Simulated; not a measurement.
ZnSe under load (space group P6_3mc), PBEsol with spin-orbit coupling, rigid bands. Condition of this run: biaxial stress xx = yy = 1 GPa (compression positive) (the target of the relaxation). Band gap 1.16 eV, N_c = 8.35e17 cm⁻³ and N_v = 1.11e19 cm⁻³ at 300 K, conductivity masses along y (a = (3.95, 0.00, 0.00) Å; b = (-1.97, 3.42, 0.00) Å; c = (0.00, 0.00, 6.56) Å) of 0.110 mₑ (electrons) and 0.501 mₑ (holes). Take k_BT = 0.02585 eV.

Task: What thermal injection velocity √(2k_BT/πm) limits a ballistic channel along the direction named?

Result: 1.62e7 cm/s for electrons and 7.60e6 cm/s for holes, a ratio of √(m_h/m_e) = 2.13, for dilute carriers.

Task: A film of it is 3 nm thick, with its normal along the direction named. Estimate the confinement energies in an infinite well.

Result: ħ²π²/(2m t²) = 0.376 eV·nm²/(m/mₑ × t²) gives 380 meV for electrons and 83.4 meV for holes, so the gap would widen to about 1.62 eV. Finite barriers and nonparabolic bands lower this, and with several valleys or bands the heaviest mass along the normal sets the lowest level, not this average.

Task: What built-in voltage has an abrupt junction with N_A = 1e17 and N_D = 1e17 cm⁻³, all dopants ionised?

Result: V_bi = E_g/e − (k_BT/e) ln(N_c N_v/(N_A N_D)) = 1.16 − 0.02585 × 6.83 = 0.98 V, for the computed gap.

Rigid bands with the computed gap; masses take one relaxation time for all states.
